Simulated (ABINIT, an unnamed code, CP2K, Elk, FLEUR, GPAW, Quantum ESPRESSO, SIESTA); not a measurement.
## Lu (P-1, 2 atoms in the cell) computed with different codes at matched settings

Self-consistent single point, at a second geometry (lattice scaled by 0.98). First geometry:

```
CELL_PARAMETERS angstrom
      3.51805     0.00000     0.00000
     -1.75903     3.04672     0.00000
      0.00000     0.00000     5.44608
ATOMIC_POSITIONS crystal
  Lu 0.33342 0.66561 0.25156
  Lu 0.66658 0.33439 0.74844
```

Shared settings, as the unnamed code writes them: kpoints.mp_grid.grid = 7 7 4; scf.occupations.method = fermi_dirac; scf.occupations.width = 0.1 eV. Potentials and cutoffs stand in the table.

| code | model | ΔF from the first geometry (meV/atom) | pressure (GPa) | largest force (eV/Å) | cutoff |
|---|---|---|---|---|---|
| Quantum ESPRESSO | PBE, PSlibrary PAW (PBE) pseudopotentials | 18.6 | 3.32 | 0.094 | 50 Ry |
| CP2K | PBE, GPW, DZVP-MOLOPT-SR-GTH basis, GTH-PBE potentials (GTH_POTENTIALS) | 40.0 | 4.03 | 0.767 | grid 500 Ry |
| ABINIT | PBE, PAW (JTH v2.0 PBE PAW) | 12.5 | 2.50 | 0.099 | 24 Ha |
| FLEUR | PBE, all-electron FLAPW (FLEUR), scalar-relativistic valence | 15.8 | – | 0.096 | Kmax 3.8 1/bohr |
| SIESTA | GGA PBE, numerical atomic orbitals DZP, PseudoDojo PBE standard norm-conserving potentials (rewritten from UPF to PSML) | 19.0 | 3.56 | 0.080 | grid 400 Ry |
| unnamed code | PBE, default PAW files | 14.8 | 2.98 | 0.094 | default |
| GPAW | PBE, GPAW PAW datasets PBE (gpaw-data 1.0.1) | 16.4 | 3.17 | 0.096 | 850 eV |
| Elk | PBE, all-electron FP-LAPW, Elk's shipped species files, APW+lo basis with extra local orbitals | 16.1 | – | – | rgkmax 8 |

A dash marks a value that a program does not give, or that is left out as unsure.

On the unnamed code's run: spin-orbit coupling is off.

The spread over the programs that give each value: ΔF from the first geometry within 27.5 meV/atom; pressure within 1.53 GPa; largest force within 0.687 eV/Å. CP2K sets the upper end of all three, with a numerical error in its forces (see below), so they don't measure how far PBE results differ between sound runs.

CP2K and SIESTA use small atom-centred bases, whose incompleteness enters pressures, forces and empty levels differently from a plane-wave cutoff. FLEUR and Elk treat all electrons, but the usual bases taken here (sphere radii, linearisation, local orbitals, empty states) were not tested for convergence, so the values are no reference for the others. The unnamed code's pressure is given at a fixed set of plane waves, as the other plane-wave codes print theirs; with its correction for the finite basis it is 3.03 GPa. In the force vectors, CP2K (by 0.672) lies more than 0.08 eV/Å from the median of the plane-wave programs. This is a numerical artefact: on the first atom, CP2K's force along z flips from 1.01 eV/Å at the first geometry to -0.75 eV/Å here, though the fractional positions are the same. Most likely the 500 Ry grid is too coarse for this hard potential, so CP2K's ΔF and pressure are unsure too.

The starting cell comes from a database of computed structures (which also holds hypothetical and non-ambient phases and stackings), without a prior relaxation at this level. Its atoms were displaced at random from the sites of space group no. 194. For this run, on top of that: lattice scaled by 0.98.

Keys are those of the unnamed code.
